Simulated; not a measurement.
# A computed series for MgTe: response to strain

The reference is MgTe in the wurtzite structure (space group P6_3mc, No. 186; a = 4.561 Å, c = 7.413 Å). Axes: x lies along a and z along c of the hexagonal cell.

Strains are applied to the cell and any free atomic positions relax; under biaxial strain the out-of-plane vector relaxes too.

Method: PBEsol, spin-orbit coupling left out.

Candidates:
(a) strain tensor (xx, yy, zz, yz, xz, xy) = (−1.81, +1.97, +0.90, +0.72, −1.83, −1.94) %
(b) biaxial strain −3.55 %, plane normal [001], relaxed out of plane
(c) tensor shear ε_xy = +1.73 %

Before the change:

```
Item        Value
--------  -------
Band gap  2.39 eV
```

Q: Order them by band gap, lowest first.

A: (a) strain tensor (xx, yy, zz, yz, xz, xy) = (−1.81, +1.97, +0.90, +0.72, −1.83, −1.94) % (2.20 eV), (b) biaxial strain −3.55 %, plane normal [001], relaxed out of plane (2.30 eV), (c) tensor shear ε_xy = +1.73 % (2.33 eV)

Spin-orbit coupling, missing from the scalar runs, can matter with Te. No phonon test of stability was made.
